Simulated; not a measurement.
Troubleshooting the program: a failed run on Cs2NaFeI6 (Fm-3m, 10 atoms in the cell). The aim is a self-consistent single point with DFT, PBE, plane waves, default PAW files.

Cell that was meant: a = 8.0700 Å, b = 8.0700 Å, c = 8.0700 Å, α = 60.00°, β = 60.00°, γ = 60.00°.

Part of the input:

Input:
```yaml
# Cs2NaFeI6
crystal:
  lattice:
    - [0.000000, 3.019671, 3.019671]
    - [3.019671, 0.000000, 3.019671]
    - [3.019671, 3.019671, 0.000000]
  atoms:
    - { symbol: Cs, position: [0.250000, 0.250000, 0.250000] }
    - { symbol: Cs, position: [0.750000, 0.750000, 0.750000] }
    - { symbol: Na, position: [0.500000, 0.500000, 0.500000] }
    - { symbol: Fe, position: [0.000000, 0.000000, 0.000000], spin: 4.0 }
    - { symbol: I, position: [0.749100, 0.250900, 0.250900] }
    - { symbol: I, position: [0.250900, 0.749100, 0.749100] }
    - { symbol: I, position: [0.250900, 0.749100, 0.250900] }
    - { symbol: I, position: [0.749100, 0.250900, 0.749100] }
    - { symbol: I, position: [0.250900, 0.250900, 0.749100] }
    - { symbol: I, position: [0.749100, 0.749100, 0.250900] }
kpoints:
  mp_grid:
    grid: [3, 3, 3]
```

Output, abridged:

```
SCF iter   1: F=—  HF=-61767.623652 eV  |F-HF|=—  |Δ(HF+E_count)|=         —  Δρ=3.18e-1 (↑1.16e-1 ↓3.18e-1)  dr2=2.14e1  dr2_m=1.89e1  M=0.067 μB ∫|m|=0.258 μB  β_m=0.30  ethr=3.10e-3  ⟨swp⟩=19.9  Hψ=5771  notcnv=0  defer=6
Mixer restart at iter 1: flushing history
all-band conjugate gradients solve this SCF's bands
preconditioner: auto → Resta (q_TF=auto, 3.206 Å⁻¹)
   [... lines left out ...]
SCF iter  10: F=—  HF=-61868.192411 eV  |F-HF|=—  |Δ(HF+E_count)|=   1.08e-7  Δρ=3.42e-6 (↑3.32e-6 ↓3.42e-6)  dr2=1.87e-8  dr2_m=1.64e-10  M=0.000 μB ∫|m|=0.000 μB  β_m=0.90  ethr=2.14e-9  ⟨swp⟩=3.1  Hψ=1485  notcnv=0  defer=60
SCF iter  11: F=-61868.192411 eV  HF=-61868.192411 eV  |F-HF|=1.64e-9  |Δ(HF+E_count)|=   2.59e-9  Δρ=1.27e-6 (↑1.27e-6 ↓9.34e-7)  dr2=1.72e-9  dr2_m=2.99e-11  M=0.000 μB ∫|m|=0.000 μB  ethr=1.29e-11  ⟨swp⟩=29.5  Hψ=7151  notcnv=0
Error: refused after 11 iterations: one_centre_occupation = 3.54e0 (threshold 2.00e0); read on the Na atom at site 2 (counted from 0), in its partial waves of l = 1. The loop had accepted its state. The figure is how many electrons the atom's PAW partial-wave expansion lays in one spin orbital inside its sphere. Of a state that the partial waves describe, at an atom whose sphere does not reach far into another's, it is at most what a level can hold: about one, and more with the corrected tetrahedra; the threshold leaves room over one. Most likely the run has filled a ghost state, a level that the dataset's projectors bind and the atom lacks (a dataset that is sound under one [...]
```

Q: Find the mistake and give the fix.

A: The fault is this: lattice multiplied by the bohr radius once too often. 1 bohr is 0.529 Å, so a mix-up scales every length by 1.89 or 0.529 and the volume by 6.75 or 0.148. To fix it, give the lengths in the unit that the key or card expects. The run ended without a result after 11 iterations.

An input that runs soundly differs in these lines (not the only fix; some lines may just follow from the change or write a value another way):
```diff
-    - [0.000000, 3.019671, 3.019671]
-    - [3.019671, 0.000000, 3.019671]
-    - [3.019671, 3.019671, 0.000000]
+    - [0.000000, 5.706352, 5.706352]
+    - [5.706352, 0.000000, 5.706352]
+    - [5.706352, 5.706352, 0.000000]
```

With that input, the run converged in 18 iterations: free energy E − TS (on the zero of these files) -62394.1353 eV; pressure 2.16 GPa; largest force (vector length) 1.129 eV/Å; size of the cell's spin moment 4.65 μB (DFT, PBE, plane waves, default PAW files). The Fermi–Dirac smearing of 0.1 eV spreads electrons across a small gap here, which lowers the moment below the whole number of high-spin Fe(III).

On the sound input: the starting cell was generated: these elements placed on a structure prototype, without a prior relaxation; it need not be a known phase or ordering of this composition. Its lattice was rescaled by a random factor within 2.5 % of one. With one magnetic atom in the cell only a parallel order is possible. Forces in this geometry exceed 1 eV/Å. The program's pressure includes its estimate of the finite-basis (Pulay) stress.
